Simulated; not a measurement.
Structure of amorphous Si48N64 on monolayer 1H MoS2 (0001) (periodic cell): Atoms 1 to 36 are the crystal's; the lateral cell is the crystal's, and c was held.

```xyz
148
Lattice="9.5540 0.0000 0.0000 0.0000 11.0320 0.0000 0.0000 0.0000 19.9768" Properties=species:S:1:pos:R:3 pbc="T T T"
Mo     9.0296     2.4502     1.7981
Mo     1.0469     5.2218     1.7310
Mo     9.0236     7.9568     1.7683
Mo     1.0736    10.7075     1.7983
Mo     2.6488     2.4488     1.6914
Mo     4.2408     5.1966     1.7828
Mo     2.6525     7.9562     1.8016
Mo     4.2453    10.7131     1.7291
Mo     5.8512     2.4505     1.7418
Mo     7.4274     5.1923     1.7892
Mo     5.8274     7.9684     1.8306
Mo     7.4188    10.7150     1.8238
S      1.0304     1.4977     0.2199
S      8.9974     4.3161     0.2029
S      1.0522     7.0569     0.1822
S      9.0141     9.8314     0.2598
S      4.2852     1.5348     0.0943
S      2.6593     4.3259     0.1700
S      4.2559     7.0527     0.2327
S      2.6362     9.7681     0.2196
S      7.4693     1.5144     0.2444
S      5.8355     4.3093     0.2068
S      7.4108     7.0027     0.2468
S      5.8609     9.7755     0.2298
S      1.0989     1.5426     3.3297
S      9.0429     4.2984     3.3505
S      1.0484     7.0353     3.3274
S      9.0341     9.8044     3.3611
S      4.2286     1.5435     3.2577
S      2.6213     4.2542     3.2799
S      4.2383     7.0203     3.3738
S      2.6873     9.8066     3.3436
S      7.4238     1.5470     3.3543
S      5.8233     4.2606     3.3505
S      7.4433     7.0381     3.3566
S      5.7894     9.8204     3.3649
Si     4.1886     3.5626     5.8873
Si     4.3405     7.3366    15.5978
Si     1.3826     2.7870    11.4412
Si     4.5776     1.1541    17.7362
Si     4.2172     9.5008    13.3439
Si     6.2788     1.9614     7.2094
Si     0.0984     4.9053     9.3485
Si     5.7949     2.4000    15.8801
Si     1.9139     5.9683     6.9437
Si     9.3890     6.6564    14.4054
Si     8.6999     9.7873    14.5293
Si     9.0158     7.6174    10.5476
Si     3.9453     1.4364    12.7631
Si     7.0576     0.2126    16.2592
Si     1.2987     4.0384    14.1672
Si     1.1854     0.9129    13.7022
Si     2.0470     8.6147     7.1046
Si     9.4978     9.4595    17.3839
Si     4.3354     6.1433     7.3368
Si     4.4553     3.7079     8.8129
Si     1.4770    10.9244     7.9776
Si     6.6906     4.7414    10.2027
Si     7.1098     0.4496    10.2260
Si     2.8040     2.3577    15.2668
Si     3.2892     1.1951     9.8370
Si     9.0654     8.2702     7.3297
Si     6.4215     8.4113     6.9370
Si     2.5372     9.3110    10.6266
Si     7.2415     8.1898    16.2143
Si     4.5879     9.8990    16.3863
Si     8.6023     6.4669    18.1266
Si     4.8560     4.2161    13.9939
Si     5.1258     9.5873     9.4962
Si     4.4675    10.8695     7.3841
Si     1.5589     5.9673    11.8756
Si     2.6505     5.7709    15.4666
Si     4.3629     6.7352    12.8081
Si     6.2040     2.9344    11.7014
Si     4.1762     6.5969    10.0531
Si     6.5327     0.4672    13.2168
Si     7.2233     5.7435    12.6585
Si     8.4859     1.3734     8.1106
Si     6.7566     8.8208    12.0704
Si     0.4463    11.0313    10.7747
Si     1.4759     2.9881     8.3966
Si     7.0668     6.5391     8.7095
Si     1.1987     8.9008    12.8035
Si     6.9842     5.4651    15.6472
N      3.8474     8.4070     9.9141
N      6.0014     6.7691     7.3170
N      4.8981    11.0163    12.8616
N      2.8372    10.2559     7.0990
N      2.7729     9.4037    12.3511
N      8.6473     8.1303    14.9871
N      5.5234     5.5272    13.0543
N      5.0233     2.8028    13.0107
N      6.2758     1.4287    17.2919
N      0.7756     1.4700     7.8615
N      1.2957     4.2573    12.4582
N      0.7062     2.9331    17.4847
N      8.3178     7.7363     8.9122
N      3.4873     6.6661    14.2229
N      3.1227     4.0511    14.6909
N      1.0941     4.6826     7.8818
N      4.4632     0.1314     9.2676
N      7.7792     7.3862    11.8256
N      6.4666     9.7882    10.5910
N      7.9171     2.0301     6.6688
N      7.9633     5.4629    16.9788
N      3.0504     1.9624    11.3565
N      3.3495     6.5656    16.7557
N      5.3159     3.5374     7.3179
N      8.6548    10.6415    16.0705
N      3.2545     6.3027    11.5142
N      4.0482     2.2315    16.4521
N      3.3752     5.1294     6.2475
N      6.2790     9.6846    16.4212
N      5.4310     9.4452     7.7812
N      5.4930     3.5082    10.2014
N      0.7064     3.3556     9.9615
N      7.8554     8.7094     6.2711
N      2.8976     1.0981    14.0661
N      0.5403     6.2191    10.4698
N      9.1770     2.7409    17.4198
N      8.2900     8.1805    17.5979
N      0.8170     7.3031     6.6297
N      7.4504    10.0095    13.2599
N      0.6281     9.1024    11.0582
N      6.0595     7.0185    15.7432
N      5.9475     6.3488    10.0662
N      3.1141     2.5536     8.7545
N      7.3930     4.2827    11.7094
N      3.8178    10.7210    17.5487
N      6.8908     1.3608    11.7388
N      8.0196     5.6291    14.1566
N      6.5884     1.1809    14.8303
N      1.0100     2.4230    14.7608
N      7.9235     5.0408     9.0326
N      3.1246     7.3390     7.3452
N      0.6404     1.2485    12.0746
N      5.9346     4.0539    15.3626
N      0.6736    10.2057    13.8491
N      1.9891    10.9160     9.8344
N      3.8914     5.3768     8.8605
N      5.1097     0.9989     6.4432
N      6.8389     1.4159     8.8462
N      4.0003     9.0810    15.0520
N      0.8846     7.1933    13.0530
N      8.7610     0.2854     9.7305
N      0.6615     9.4466     7.8479
N      5.2249     8.2467    12.6778
N      0.9835     5.4716    15.0931
```

These are PBE, scalar-relativistic without spin-orbit coupling (plane waves to 420 eV, PAW) values and carry that method's errors.

The film was packed at random, melted and quenched on the CHGNet potential while the crystal's atoms were held, annealed with the faces free, and all was then relaxed with DFT. N atoms were pushed apart under 1.9 Å during the dynamics, to hinder bonds among them. The hot cell started wider than the set density and was brought back towards it in steps. It is the lowest in DFT energy of 4 quenches. It is a model cell: composition and starting density were chosen by hand. No dispersion term was used.

Cut-offs for bonds: Mo-Mo 3.04 Å, Mo-S 2.67 Å, Mo-Si 2.74 Å, Mo-N 2.48 Å, S-S 2.46 Å, S-Si 2.53 Å, S-N 2.11 Å, Si-Si 2.60 Å, Si-N 2.14 Å, N-N 1.70 Å. Two cations that share two anions don't count as bonded, nor two that share one unless they lie closer than Mo-Mo 2.95 Å, Mo-S 2.60 Å, Mo-Si 2.66 Å, S-S 2.25 Å, S-Si 2.31 Å, Si-Si 2.38 Å.

Question: Which bonds join crystal and film, and how many per nm² of interface (two interfaces a cell)?

Answer: S-Si: 2 (0.9 per nm²).

Question: Give the coordination and bond lengths of the film's atoms.

Answer: 
| Quantity | Value |
|---|---|
| Mean coordination of Si by anions | 3.81 (3 with 2, 3 with 3, 42 with 4); 2 close contacts or bonds to cations besides |
| Mean coordination of N | 2.89 (2 with 1, 6 with 2, 53 with 3, 3 with 4) |
| Mean Si-N bond | 1.770 Å (spread 0.066 Å, 183 counted) |
| Mean N-N bond | 1.102 Å (spread 0.000 Å, 1 counted) |
| Bond angle at Si | mean 109.6°, spread 13.7° |
| Bond angle at N | mean 115.1°, spread 16.9° |
